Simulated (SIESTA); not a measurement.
# Several settings converged on graphite, C (P6_3/mmc, 4 atoms in the cell)

```yaml
crystal:
  lattice:
    - [1.23369, -2.13681, 0.00000]
    - [1.23369, 2.13681, 0.00000]
    - [0.00000, 0.00000, 6.73013]
  atoms:
    - { symbol: C, position: [0.00000, 0.00000, 0.25000] }
    - { symbol: C, position: [0.00000, 0.00000, 0.75000] }
    - { symbol: C, position: [0.33333, 0.66667, 0.25000] }
    - { symbol: C, position: [0.66667, 0.33333, 0.75000] }
```

Base method: GGA PBEsol, numerical atomic orbitals DZP, PseudoDojo PBEsol standard norm-conserving potentials (rewritten from UPF to PSML) (SIESTA).

Base settings: XC.functional = GGA; XC.authors = PBEsol; potentials = PseudoDojo PBEsol standard; PAO.BasisSize = DZP; PAO.EnergyShift = 0.01 Ry; MeshCutoff = 350 Ry; kgrid.MonkhorstPack = 7 7 3; OccupationFunction = MP; OccupationMPOrder = 0; ElectronicTemperature = 1160.45 K.

Core times come from one kind of shared machine, to one figure; runs under 30 s give none.

**The force threshold of a relaxation**

On C (P3m1, 4 atoms in the cell): one atom moved by 0.15 angstrom.

In this ladder: MD.TypeOfRun = CG; MD.Steps = 40.

The mesh stays at the base's, so the ladder's end is converged at best in this setting alone.

Only quantities that move along the ladder and can be compared are tabulated.

```tsv
MD.MaxForceTol	free energy less the last step's (meV/atom)	largest force left (eV/Å)	relaxation steps	core time / last (rough)
0.2 eV/Ang	0.41	0.0272	2	0.3
0.1 eV/Ang	0.41	0.0272	2	0.2
0.05 eV/Ang	0.41	0.0272	2	0.2
0.03 eV/Ang	0.41	0.0272	2	0.3
0.02 eV/Ang	0.00	0.0051	9	1
0.01 eV/Ang	0.00	0.0051	9	1
0.005 eV/Ang	0.00	0.0051	9	0.9
0.002 eV/Ang	0.00	0.0010	11	1
0.001 eV/Ang	0.00	0.0010	11	1
```

Coarsest MD.MaxForceTol that holds the free energy within 0.2 meV/atom of the last step, with all finer ones: 0.02 eV/Ang; the step before is off by 0.41 meV/atom.

Coarsest MD.MaxForceTol that holds the largest force left within 0.02 eV/Å of the last step, with all finer ones: 0.02 eV/Ang; the step before is off by 0.026 eV/Å.

Two neighbours can agree and both be off: 0.2 eV/Ang and 0.1 eV/Ang differ by 0.00 meV/atom in the free energy, yet lie about 0.41 meV/atom from the last step.

**The size of the supercell around a displaced atom**

On C (P6_3/mmc, 4 atoms in the cell), and larger cells.

Steps: 1 x 1 x 1 supercell, one C atom moved by 0.02 angstrom along z; 2 x 1 x 1 supercell, one C atom moved by 0.02 angstrom along z; then 2 x 2 x 1 and 2 x 2 x 2, with the mesh thinned roughly in proportion.

Only quantities that move along the ladder and can be compared are tabulated.

| atoms | largest change of a force by the displacement (eV/Å) |
|---|---|
| 4 | 0.2963 |
| 8 | 0.2685 |
| 16 | 0.2558 |
| 32 | 0.2560 |

Smallest size that holds the largest change of a force by the displacement within 0.005 eV/Å of the last step, with all finer ones: 16; the step before is off by 0.012 eV/Å. The last step only doubles the cell across the layers, so this agreement doesn't show convergence within the layers, where no cell is larger than 2 x 2.

On the base run: the starting cell has typed, rounded lattice constants, without a prior relaxation at this level. Its lattice was rescaled by up to half a per cent. Values carry the incompleteness of an atom-centred basis. PBEsol without a dispersion correction lacks the van der Waals attraction that binds graphite's layers. In the base run, with a pressure of about 7 GPa the cell is away from its equilibrium volume at this level.
